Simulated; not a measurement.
A structure of MoTe2 on WTe2 (WTe2 trigonal-prismatic (1H), a metastable form; MoTe2 trigonal-prismatic (1H); the planes next to the gap being Te below and Te above; layers strained to one cell) off equilibrium:

```yaml
crystal:
  lattice:
    - [3.51016, 0.00000, 0.00000]
    - [-1.75508, 3.03989, 0.00000]
    - [0.00000, 0.00000, 28.34000]
  atoms:
    - { symbol: Te, position: [0.66667, 0.33333, 0.31757] }
    - { symbol: W, position: [0.33333, 0.66667, 0.38144] }
    - { symbol: Te, position: [0.66667, 0.33333, 0.44531] }
    - { symbol: Te, position: [0.33333, 0.66667, 0.55469] }
    - { symbol: Mo, position: [0.00000, 0.00000, 0.61856] }
    - { symbol: Te, position: [0.33333, 0.66667, 0.68243] }
```

Calculation: PBE (plane waves to 420 eV, PAW). Spin–orbit coupling is left out; the runs are not spin-polarised. Its k-point mesh 9×9×1, Fermi–Dirac width 0.01 eV. A dipole correction is on.

Question: What forces act on the atoms (eV/Å, in the order given)?

Answer: 
```tsv
atom	Fx	Fy	Fz
Te1	0.000	0.000	-0.326
W2	0.000	0.000	-0.119
Te3	0.000	0.000	0.099
Te4	0.000	0.000	0.117
Mo5	0.000	0.000	0.013
Te6	0.000	0.000	0.217
```
